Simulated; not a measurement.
# BP, thickness series

Start from BP in the zinc blende structure (space group F-43m, No. 216; a = 4.5366 Å). Axes: x, y, z lie along the cube axes.

Free-standing slabs (2 atom(s) a layer) normal to [110] with 15 Å of vacuum; in-plane cell held at bulk.

The values are results of r2SCAN (PAW, no SOC), not measurements.

Notes on the quantities. excess energy per area of both faces: slab less bulk energy over the cell's area: twice a surface energy; uncertain by up to 0.07 J/m²; layer's space group: with vacuum.

```tsv
change	excess energy per area of both faces	band gap	thickness between the outermost nuclei	layer's space group
base	–	1.41 eV	–	–
1 layer	–	zero	–	Pmm2 (No. 25)
2 layers	2.96 J/m²	1.64 eV	1.77 Å	Pmn2_1 (No. 31)
3 layers	4.3 J/m²	zero	3.54 Å	Pmm2 (No. 25)
4 layers	4.16 J/m²	0.87 eV	5.09 Å	Pmn2_1 (No. 31)
5 layers	4.22 J/m²	0.78 eV	6.70 Å	Pmm2 (No. 25)
6 layers	4.20 J/m²	0.73 eV	8.29 Å	Pmn2_1 (No. 31)
7 layers	4.21 J/m²	–	9.90 Å	Pmm2 (No. 25)
```

The excess energy carries the mismatch between the slab's and the bulk's meshes. The slabs keep the symmetry of the cut from the bulk: the single layer stays exactly flat, and the other odd slabs keep a mirror plane through their middle layer. Distortions that break this symmetry, which could lower the energy and open the zero gaps, were not tried. Whether these cells are dynamically stable was not tested. The final runs are not spin-polarised. The slabs' k-mesh is 10 × 7 × 1, which can miss band edges, so small differences between their gaps are uncertain. The zero or small gap of BP can change with the level of theory.
